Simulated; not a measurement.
Structures of equal composition on the (111)B surface of zinc-blende ZnSe (Se plane on top): 2x2 Zn adatom at H3; 2x2 Zn adatom at T1; 2x2 Zn adatom at T4. The slabs share one bottom face, and each structure is named by its start. These are constructed structures in small cells; real faces may alloy, dewet or reconstruct in larger ones, and not all known structures of the face are among them. Slabs of about 14 Å with all that they carry, Fermi-Dirac smearing of 0.025 eV. Bottom of the slabs: H caps. Relaxed from the named starts with such symmetry as they have, on meshes of like density; energies extrapolated to zero smearing; no spin-orbit coupling, no U. Spin-polarised runs, if any, are marked in brackets, and their order is one that fits the cell; the others ran without spin.

Host crystal: zinc-blende ZnSe, with a band gap (PBE, scalar-relativistic without spin-orbit coupling).

All values below come from PBE (plane waves to 420 eV, PAW).

Q: Order them by energy per 1x1 cell (lowest first) at the level PBE.

A: 2x2 Zn adatom at H3 (0.000 eV, gap 0.70 eV on the mesh), 2x2 Zn adatom at T4 (0.024 eV, gap 1.07 eV on the mesh), 2x2 Zn adatom at T1 (0.403 eV, no gap over 0.04 eV on the mesh)
